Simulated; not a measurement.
Cubic perovskite KMgF₃, high-frequency dielectric constant

Reference value: 1.85 (measured, room temperature, no zero-point or thermal correction; as tabulated in Dubrovin et al. (2021), arXiv:2110.13026).

```tsv
level (code)	value	cell (Å³/atom)
LDA	[?]	11.94
PBE	2.07	13.33
PBEsol	2.12	12.72
r²SCAN	2.03	12.61
```

Task: Fill in the missing entries.

Result: 
- LDA, value: 2.16

Differences against the reference: LDA +16.8 %, PBE +11.9 %, PBEsol +14.6 %, r²SCAN +9.7 %.

The best agreement in this table is that of r²SCAN (+9.7 %). Farthest off: LDA (+16.8 %). Within 20 %: LDA, PBE, PBEsol, r²SCAN. All 4 levels lie above the reference.

The reference has no zero-point or thermal correction, while the calculations are for a static lattice, so the differences are not the levels' errors alone.  The measured value also lies below the square of the crystal's refractive index in visible light, so part of the excess may come from the reference. The relaxations kept the cubic symmetry. Under LDA, PBE and PBEsol the phonons at Γ, X, M and R are all real, so no distortion at these points lowers the energy; under r²SCAN only Γ was checked, with the same result. Each level is taken at its own relaxed cell. Cutoffs differ between the levels. The program's density-functional and Hartree–Fock values are scalar-relativistic unless marked +SOC, with PAW data made under PBE.

Differences are worked out from the printed values.
